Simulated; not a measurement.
Consider Si-vacancy pair (Si on one host In site, one In site vacant) in zinc-blende InP, charge state -2. All values below come from PBE, PAW (plane waves to 420 eV).

Settings: 64 host sites, the relaxed PBE lattice, one k-point at (0.250, 0.250, 0.250), smearing 0.05 eV, spin-restricted, no image-charge correction. No zero-point or tunnelling terms. PBE gaps are too small, and in this host the defect's levels may merge with the bands. The charge state is imposed; whether it is stable for some Fermi level was not computed. Forms of the defect that were not tried may lie lower.

Barriers: single points on a 2×2×2 k-point mesh shifted by half a step at the bands' geometries (they differ from the bands' own by up to 0.10 eV, and are uncertain by about as much).

The step: one In atom jumps into the vacancy from a nearby In site (Si-vacancy distance between ideal sites 4.21 Å throughout). Atoms about the jump, Cartesian Å from the middle of the jump, before and after:

| atom | x0 | y0 | z0 | x1 | y1 | z1 |
|---|---|---|---|---|---|---|
| In1 | 1.37 | 0.00 | -1.37 | -1.37 | 0.00 | 1.37 |
| P2 | -0.20 | 1.27 | 0.16 | 0.16 | 1.27 | -0.20 |
| P3 | -0.15 | -1.68 | -2.83 | -0.05 | -1.59 | -2.65 |
| P4 | 2.96 | -1.53 | 0.01 | 2.82 | -1.38 | -0.20 |
| P5 | -2.65 | -1.59 | -0.05 | -2.82 | -1.68 | -0.15 |
| P6 | -0.19 | -1.38 | 2.81 | 0.01 | -1.53 | 2.96 |
| Si7 | -1.54 | -3.00 | -1.46 | -1.46 | -3.00 | -1.55 |

Give the saddle-point geometry and the barrier.


| atom | x | y | z |
|---|---|---|---|
| In1 | 0.00 | -0.64 | -0.03 |
| P2 | 0.00 | 1.80 | -0.02 |
| P3 | -0.19 | -1.69 | -2.68 |
| P4 | 2.74 | -1.50 | 0.03 |
| P5 | -2.67 | -1.68 | -0.19 |
| P6 | 0.03 | -1.50 | 2.74 |
| Si7 | -1.57 | -3.15 | -1.58 |
It lies 1.46 eV above the start and 1.46 eV above the end. The saddle point's order was not checked, and it lies on a symmetry element of the cell, where a band can be held.
